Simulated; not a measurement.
Spinel CdAl₂O₄

Computed with r²SCAN0 (PAW).

Numerical settings: plane-wave cutoff 520 eV, 6×6×6 k mesh, Fermi–Dirac smearing 0.01 eV, scalar-relativistic PAW data made under PBE.

Cell: measured lattice: a = b = c = 8.3550 Å, α = β = γ = 90.00°.

| Item | Value |
|---|---|
| band gap | 5.65 eV |

Note: cell and atoms aren't relaxed at this level (largest force component 0.10 eV/Å, pressure -2.7 GPa).

Spin–orbit coupling is not included.

Computed values are for the static lattice.

Cost on a shared machine: about 11 core-minutes (a rough figure).
